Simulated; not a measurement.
Base system: CsPbBr$_{3}$ in the cubic perovskite structure (space group Pm-3m, No. 221; a = 5.872 Å).

Levels (PAW): PBEsol (420 eV, no SOC); r2SCAN (500 eV, without spin-orbit coupling); HSE06 (420 eV, scalar-relativistic without spin-orbit coupling).

At the geometry relaxed with PBEsol, these levels gave the following band gaps, in shuffled order: (a) 2.11 eV, (b) 1.89 eV, (c) 1.43 eV.

**Question.** Match each gap to its level.

**Answer.** (a) HSE06; (b) r2SCAN; (c) PBEsol.

Single points use the geometry relaxed with PBEsol. HSE06 was sampled on its mesh, a few special points and the semilocal edge points, so its gap is an upper bound. Spin-orbit coupling, missing from the scalar runs, can matter with Pb. Stability against distortions was not tested. Many cubic perovskites are stable only at high temperature; tilts and polar distortions were not tested. This is not the structure that CsPbBr3 has at room temperature and ambient pressure.
